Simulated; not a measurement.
Unnamed-code run on HfO2 (Fm-3m, 3 atoms in the cell): self-consistent single point.

Level of theory: PBE0, PAW files made with PBE (plane waves; the unnamed code).

```xyz
3
Lattice="0.0000 2.4710 2.4710 2.4710 0.0000 2.4710 2.4710 2.4710 0.0000" Properties=species:S:1:pos:R:3 pbc="T T T"
Hf     0.0000     0.0000     0.0000
O      3.7066     3.7066     3.7066
O      1.2355     1.2355     1.2355
```

Reference input (self-consistent single point, DFT, PBE0, plane waves, PAW files made with PBE): basis.ecutwfc = 420 eV; kpoints.mp_grid.grid = 8 8 8; hamiltonian.xc = pbe0; hamiltonian.pseudopotentials = {kind: paw} (the program's default PAW files); scf.occupations.method = gaussian; scf.occupations.width = 0.02 eV. This run's input differs from it in these lines:

Unnamed-code input:
```diff
@@ -12,3 +12,3 @@
 kpoints:
-  mp_grid: { grid: [8, 8, 8] }
+  mp_grid: { grid: [5, 5, 5] }
 hamiltonian:
```

Output (repeated stretches shortened):

```
   [... inner SCF lines left out ...]
SCF 1 stopped early in 6 iterations: F = -16862.024022 eV  dr2 = 2.68e-5
Functional: x = 0.75 pbe(κ = 0.804, μ = 0.2195149727645171) + 0.25 exact, c = pbe(β = 0.06672455060314922)
Exchange kernel: α = 0.2500, full range, Wigner–Seitz truncation, v(0) = 8400.3825 eV·Å³, q-mesh 5×5×5, nearest image of the exchange supercell L = 17.47 Å, …
SCF 2 stopped early in 6 iterations: F = -16860.175691 eV  dr2 = 7.35e-6
hybrid outer 1: dexx = +2.435e-2 eV, tail = 1.06e-3 eV
   [... lines left out ...]
hybrid outer 2: dexx = +2.705e-6 eV, tail = 1.54e-7 eV, Δε = 2.98e-3 eV (about 1.15e-4 eV left of the loop's levels)
Exchange kernel: α = 0.2500, full range, Wigner–Seitz truncation, v(0) = 8400.3825 eV·Å³, q-mesh 5×5×5, nearest image of the exchange supercell L = 17.47 Å, …
SCF 4 converged in 2 iterations: F = -16860.175228 eV  dr2 = 4.44e-10
hybrid outer 3: dexx = +2.034e-9 eV, tail = 1.37e-9 eV, Δε = 1.41e-4 eV (about 2.61e-5 eV left of the loop's levels), ΔF = 1.73e-18 eV/Å (tail 1.79e-18)
hybrid SCF converged: 3 outer / 13 inner (+6 warm-up), last move |dexx| = 2.03e-9 eV, tail = 1.37e-9 eV
Stability not checked (fock_operator)
Free energy (F): -16860.175228 eV
Frozen-core exchange: fock
Internal energy: -16860.175228 eV  (E = F + TS)
E sigma→0 (E₀):  -16860.175228 eV
Fermi energy:    18.030544 eV
--- Forces (eV/Å), atoms counted from 1 ---
  atom   1  Hf     0.00000000    -0.00000000     0.00000000
   [... zero for the other atoms too ...]
--- Stress (GPa, compression-positive) ---
       21.736065      -0.000000       0.000000
        0.000000      21.736065      -0.000000
        0.000000       0.000000      21.736065
  P = ⅓ Tr σ = 21.7361 GPa (217.361 kbar)
  The stress holds the Pulay correction. Without it, at fixed plane waves, as pw.x and ABINIT print it: P = 21.2932 GPa
```

The run converged, with 19 iterations in all over 4 SCF loops. Against the reference run the free energy stays essentially unchanged (within 1 meV/atom), the pressure hardly changes (21.76 to 21.74 GPa) and the gap on the mesh goes from 6.361 to 6.733 eV.

The starting cell comes from a database of computed structures (which also holds hypothetical and non-ambient phases and stackings), without a prior relaxation at this level. Its lattice was rescaled by a random factor within 2.5 % of one. Spin-orbit coupling is off. With a pressure of about 22 GPa the cell is away from its equilibrium volume at this level. The unnamed code's pressure includes its estimate of the finite-basis (Pulay) stress. Another mesh or the band path of this cell gives a smaller gap, so this value is not converged in the mesh.
